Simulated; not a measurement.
**Hypothetical anti-fluorite Tl2S: response to strain**

The parent structure is Tl$_{2}$S in the anti-fluorite structure (space group Fm-3m, No. 225; a hypothetical phase, not in the database extracts checked).

```
Tl2S
1.0
    0.00000     3.68760     3.68760
    3.68760     0.00000     3.68760
    3.68760     3.68760     0.00000
S Tl
1 2
Direct
  0.00000   0.00000   0.00000
  0.25000   0.25000   0.25000
  0.75000   0.75000   0.75000
```

Cartesian axes are those of the cell as printed.

Strains are applied to the cell and any free atomic positions relax; under biaxial strain the out-of-plane vector relaxes too; under stress the whole cell relaxes.

Levels (PAW): PBE (420 eV, no spin-orbit coupling); PBEsol (420 eV, spin-orbit coupling left out).

The base cell above is that of PBE; each level relaxes its own structures.

Notes on the quantities. energy relative to the base: free energy F.

```json
[
 {"case": "biaxial strain −0.88 %, plane normal [001], relaxed out of plane", "energy relative to the base, PBE": "+0.5 meV/atom", "energy relative to the base, PBEsol": "[?]"},
 {"case": "biaxial strain +1.06 %, plane normal [001], relaxed out of plane", "energy relative to the base, PBE": "+0.7 meV/atom", "energy relative to the base, PBEsol": "[?]"},
 {"case": "biaxial strain +3.68 %, plane normal [001], relaxed out of plane", "energy relative to the base, PBE": "+8.7 meV/atom", "energy relative to the base, PBEsol": "[?]"},
 {"case": "biaxial strain −0.67 %, plane normal [110], relaxed out of plane", "energy relative to the base, PBE": "0.0 meV/atom", "energy relative to the base, PBEsol": "0.0 meV/atom"},
 {"case": "uniaxial strain ε_xx = −3.65 %", "energy relative to the base, PBE": "+4.7 meV/atom", "energy relative to the base, PBEsol": "+5.0 meV/atom"},
 {"case": "uniaxial strain ε_xx = −1.15 %", "energy relative to the base, PBE": "+0.5 meV/atom", "energy relative to the base, PBEsol": "[?]"},
 {"case": "uniaxial strain ε_yy = −3.65 %", "energy relative to the base, PBE": "+4.7 meV/atom", "energy relative to the base, PBEsol": "[?]"},
 {"case": "uniaxial strain ε_yy = −2.19 %", "energy relative to the base, PBE": "+1.7 meV/atom", "energy relative to the base, PBEsol": "+1.7 meV/atom"},
 {"case": "uniaxial strain ε_yy = +5.47 %", "energy relative to the base, PBE": "+9.7 meV/atom", "energy relative to the base, PBEsol": "+9.5 meV/atom"},
 {"case": "uniaxial strain ε_zz = −0.62 %", "energy relative to the base, PBE": "+0.1 meV/atom", "energy relative to the base, PBEsol": "+0.1 meV/atom"},
 {"case": "uniaxial stress, 1 GPa tension along x", "energy relative to the base, PBE": "+5.3 meV/atom", "energy relative to the base, PBEsol": "+5.2 meV/atom"},
 {"case": "strain tensor (xx, yy, zz, yz, xz, xy) = (+2.45, +1.14, −0.11, −0.89, −1.01, +0.15) %", "energy relative to the base, PBE": "+3.1 meV/atom", "energy relative to the base, PBEsol": "[?]"}
]
```

Question: What belongs in the blanks?

Answer: 
- biaxial strain −0.88 %, plane normal [001], relaxed out of plane, energy relative to the base, PBEsol: +0.4 meV/atom
- biaxial strain +1.06 %, plane normal [001], relaxed out of plane, energy relative to the base, PBEsol: +0.6 meV/atom
- biaxial strain +3.68 %, plane normal [001], relaxed out of plane, energy relative to the base, PBEsol: +7.4 meV/atom
- uniaxial strain ε_xx = −1.15 %, energy relative to the base, PBEsol: +0.5 meV/atom
- uniaxial strain ε_yy = −3.65 %, energy relative to the base, PBEsol: +5.0 meV/atom
- strain tensor (xx, yy, zz, yz, xz, xy) = (+2.45, +1.14, −0.11, −0.89, −1.01, +0.15) %, energy relative to the base, PBEsol: +3.3 meV/atom

The two levels differ by at most about 1.3 meV/atom. Near ties aside, they put the cases in the same order.

The mesh was chosen for an insulator and is coarse for the gapless case. Beyond what the load breaks, stability against distortions was not tested. All final runs are without spin polarisation.
